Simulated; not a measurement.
The parent structure is GaSb in the zinc blende structure (space group F-43m, No. 216; a = 6.213 Å). Axes: x, y, z lie along the cube axes.

All numbers come from DFT with PBE, PAW potentials and a 420 eV plane-wave cutoff, scalar-relativistic without spin-orbit coupling.

For the base:

* **Shortest interatomic distance**: 2.690 Å
* **Pressure**: 0.0 GPa

Now apply this change: compressive biaxial strain of 1.25 % in the plane normal to [111], as in epitaxy on a mismatched substrate; the out-of-plane cell vector and the atoms relax.

Task: Predict the new energy relative to the base.

Result: The energy goes up by 3.2 meV/atom.

Task: Estimate the effect on the shortest interatomic distance.

Result: The shortest interatomic distance decreases by 0.0219 Å (2.690 Å → 2.669 Å).

Task: What happens to the pressure?

Result: The pressure (mean of the normal stresses, compression positive) goes from zero to 0.9 GPa.

Stability against distortions was not tested. All final runs are without spin polarisation.
